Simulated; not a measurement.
**KF, response to strain**

Start from KF in the rock salt structure (space group Fm-3m, No. 225; a = 5.4207 Å). Axes: x, y, z lie along the cube axes.

Strains are applied to the cell and any free atomic positions relax; under biaxial strain the out-of-plane vector relaxes too.

Method: PBE, PAW, 420 eV (without spin-orbit coupling).

```json
[
 {"biaxial strain, plane normal [001], relaxed out of plane (%)": "0", "out-of-plane strain (%)": "0.00"},
 {"biaxial strain, plane normal [001], relaxed out of plane (%)": "0.5", "out-of-plane strain (%)": "-0.25"},
 {"biaxial strain, plane normal [001], relaxed out of plane (%)": "1", "out-of-plane strain (%)": "?"},
 {"biaxial strain, plane normal [001], relaxed out of plane (%)": "1.5", "out-of-plane strain (%)": "-0.69"},
 {"biaxial strain, plane normal [001], relaxed out of plane (%)": "2", "out-of-plane strain (%)": "-0.92"},
 {"biaxial strain, plane normal [001], relaxed out of plane (%)": "2.5", "out-of-plane strain (%)": "-1.14"},
 {"biaxial strain, plane normal [001], relaxed out of plane (%)": "3", "out-of-plane strain (%)": "-1.34"}
]
```

Task: Fit ε⊥ = −νε + γε² (strains in %) to the rows shown and predict the withheld row.

Result: Least squares on the printed values gives ν = 0.49 (the biaxial Poisson response) and γ = 0.013 (largest residual 0.01 %); this predicts -0.47 %, and the run gives -0.48 %, in agreement.

Stability against distortions was not tested.
